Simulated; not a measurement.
## Ge, element substitutions

The parent structure is Ge in the diamond structure (space group Fd-3m, No. 227; a = 5.676 Å).

Each row replaces one element on all its sites; cell and atoms are relaxed.

The values are results of Kohn–Sham DFT with the PBEsol functional, run with PAW and 420 eV plane waves, spin-orbit coupling left out, not measurements.

```json
[
 {"change": "base", "lattice parameter a": "5.676 Å", "band gap": "zero"},
 {"change": "Ge → Pb", "lattice parameter a": "6.910 Å", "band gap": "zero"},
 {"change": "Ge → Si", "lattice parameter a": "5.434 Å", "band gap": "0.47 eV"},
 {"change": "Ge → Hg", "lattice parameter a": "6.622 Å", "band gap": "zero"}
]
```

No phonon test of stability was made. As relaxed here, Hg is a hypothetical phase, not in the database extracts checked. For Pb in this form, whether it has been made was not checked. This is not the structure that Pb has at room temperature and ambient pressure. The zero or small gap of Ge can change with the level of theory.
